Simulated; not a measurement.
One structure in several materials: (110) film, 6 layers, bare, biaxial strain +1.5 %. Model cells with vacuum, each cut from its own PBE crystal and relaxed in the symmetry of the start; in-plane lattice held, smallest surface cell. Spin was allowed only where a name says so.

Candidates: LiCl (rock salt); LiH (rock salt); LiF (rock salt); NaCl (rock salt). No spin-orbit coupling.

Question: Rank these by gap (lowest first), as PBE gives it.

Answer: LiH (rock salt) (3.2 eV), NaCl (rock salt) (4.3 eV), LiCl (rock salt) (5.2 eV), LiF (rock salt) (6.2 eV)
